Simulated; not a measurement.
Input:

End structure of F on the unreconstructed (001) (indexed on the two-atom tetragonal cell) surface of TiAl (top plane Al), one in a 1x1 cell, started at the site 'top Al':

```xyz
6
Lattice="2.8255 0.0000 0.0000 0.0000 2.8255 0.0000 0.0000 0.0000 27.5000" Properties=species:S:1:pos:R:3 pbc="T T T"
Al     0.0000     0.0000     9.7846
Ti     1.4127     1.4127    11.6905
Al     0.0000     0.0000    13.7351
Ti     1.4127     1.4127    15.7620
Al     0.0000     0.0000    17.7581
F      0.0000     0.0000    19.4025
```

Slab: 6 atoms, 7.9 Å thick at the start under the adsorbate (thin: gaps and levels are the slab's own); k 10x10x1, smearing 0.1 eV, dipole-corrected; 2 atoms held, the rest relaxed; start symmetry kept, larger cells not searched; no spin, no spin-orbit, no U, no dispersion correction.

Negative values mean binding.

**Question.** Give the work function of the top face at the level PBE.

**Answer.** 9.06 eV

**Question.** What change of the work function does PBE give?

**Answer.** 4.93 eV

**Question.** What is the computed shift of the top vacuum level, measured from the bottom vacuum level, against the same slab when clean (PBE)?

**Answer.** 4.87 eV

**Question.** What adsorption energy against ½ F2(g) does PBE give?

**Answer.** -4.00 eV
